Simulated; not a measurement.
## H2O on the (0001) surface of corundum (every outer O closed by H; a constructed slab, bottom: 3 O), one in a cell of 20 Å², started at the site 'top H #3'

Host crystal: corundum, with a band gap (PBE, scalar-relativistic without spin-orbit coupling).

These are PBE with D3(BJ) dispersion (plane waves to 420 eV, PAW) values and carry that method's errors.

Slab: 27 atoms, 8.3 Å thick at the start with caps and adatoms under the adsorbate (thin: gaps and levels are the slab's own); k 5x5x1, smearing 0.01 eV, dipole-corrected; 11 atoms held, the rest relaxed; no symmetry held; no spin, no spin-orbit, no U. At the end no host atom lies within bonding distance. In D3-corrected PBE this state lies 0.19 eV over the lowest of the starts that converged ('top H').

```yaml
adsorption energy against H2O(g): -10.9 kcal/mol
gap_of_the_slab_on_its_k_mesh: 4.48 eV
highest_filled_level_below_the_top_vacuum_level: 6.60 eV
change_of_the_step_from_the_bottom_to_the_top_vacuum_level_against_the_clean_slab: 1.09 eV
energy_released_by_relaxation: 1.45 eV
height of the binding atom over the mean of the host atoms within 0.3 Å of the top one: 1.541 Å
nearest_host_atoms_of_the_binding_atom: H at 1.82 Å, O at 2.71 Å, O at 2.88 Å
largest_move_of_a_host_atom: 0.27 Å
caution: the clean host was not checked against rearrangement in a larger or rattled cell
note: in the relaxation the adsorbate left its starting site by 1.7 Å
cost: about 13 core-minutes (a rough figure)
```

A negative adsorption energy means that the adsorbate is more stable on the surface than in its reference.
